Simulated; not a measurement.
Consider CsPbBr3 in the cubic perovskite structure (space group Pm-3m, No. 221; a = 5.9376 Å).

Structures relaxed with r2SCAN, PAW, 500 eV (spin-orbit coupling left out).

Base:

Simulated powder pattern, Cu Kα1, λ = 1.54056 Å (kinematic, ideal powder, no thermal factors, no anomalous dispersion; the 10 strongest lines at most, above 2 %, up to 2θ = 90°):

```tsv
2θ (°)	I/Imax (%)	hkl
14.91	37	(100)
21.14	88	(110)
30.08	100	(200)
33.73	22	(210)
37.06	43	(211)
43.05	75	(220)
53.41	26	(222)
58.08	24	(321)
70.92	34	(420)
78.92	26	(422)
```

Modification: Bi replaces 50.0 % of the Pb, ordered in a cell of 10 atoms (starting symmetry P4/mmm) and fully relaxed.

Starting cell:

```
Cs2BiPbBr6
1.0
   -5.92056     0.00000     0.00000
    0.00000    -5.92056    -5.92056
    0.00000    -5.92056     5.92056
Cs Pb Bi Br
2 1 1 6
Cartesian
  0.00000   0.00000   0.00000
  0.00000  -5.92056   0.00000
 -2.96028  -2.96028  -2.96028
 -2.96028  -2.96028   2.96028
  0.00000  -2.96028  -2.96028
  0.00000  -2.96028   2.96028
 -2.96028  -8.88084   0.00000
 -2.96028  -2.96028   0.00000
 -2.96028  -5.92056  -2.96028
 -2.96028  -5.92056   2.96028
```

Problem. How do the reflections move or split?

Solution. 
Simulated powder pattern, Cu Kα1, λ = 1.54056 Å (kinematic, ideal powder, no thermal factors, no anomalous dispersion; the 10 strongest lines at most, above 2 %, up to 2θ = 90°):

| 2θ (°) | d (Å) | I/Imax (%) | hkl |
|---|---|---|---|
| 15.08 | 5.870 | 38 | (110) |
| 21.11 | 4.205 | 91 | (111) |
| 21.39 | 4.151 | 44 | (200) |
| 26.05 | 3.418 | 27 | (201) |
| 29.63 | 3.013 | 54 | (002) |
| 30.43 | 2.935 | 100 | (220) |
| 37.33 | 2.407 | 44 | (311) |
| 42.99 | 2.102 | 77 | (222) |
| 43.57 | 2.076 | 37 | (400) |
| 53.57 | 1.709 | 40 | (402) |

The indices refer to each structure's own conventional cell; one index is shown for lines that coincide. The space group is now P4/mmm (No. 123).

These are small ordered cells, not random alloys; other orderings at the same x differ. No phonon test of stability was made. The final runs are not spin-polarised. An odd electron count without spin: Cs2BiPbBr6. Many cubic perovskites are stable only at high temperature; tilts and polar distortions were not tested. This is not the structure that CsPbBr3 has at room temperature and ambient pressure.
